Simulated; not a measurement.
**CdGa2Se4, response to strain**

Take CdGa2Se4 (space group I-4, No. 82; a = 5.8681 Å, c = 10.9788 Å) as the base.

Strains are applied to the cell and any free atomic positions relax.

Computed with PBE, spin-orbit coupling left out.

Notes on the quantities. energy relative to the base: free energy F; pressure: mean of the normal stresses, compression positive.

```tsv
change	energy relative to the base	pressure	width of the top valence band
base	0 meV/atom	-0.01 GPa	0.69 eV
isotropic strain −3.00 %	+24 meV/atom	3.58 GPa	0.95 eV
isotropic strain −2.25 %	+13 meV/atom	2.53 GPa	0.89 eV
isotropic strain −1.50 %	[?]	[?]	[?]
isotropic strain −0.75 %	+1.4 meV/atom	0.75 GPa	0.76 eV
```

Task: Some entries are withheld; estimate them.

Result: 
- isotropic strain −1.50 %, energy relative to the base: +5.7 meV/atom
- isotropic strain −1.50 %, pressure: 1.59 GPa
- isotropic strain −1.50 %, width of the top valence band: 0.82 eV

The levels and masses belong to the bands next to the band gap. Whether these cells are dynamically stable was not tested.
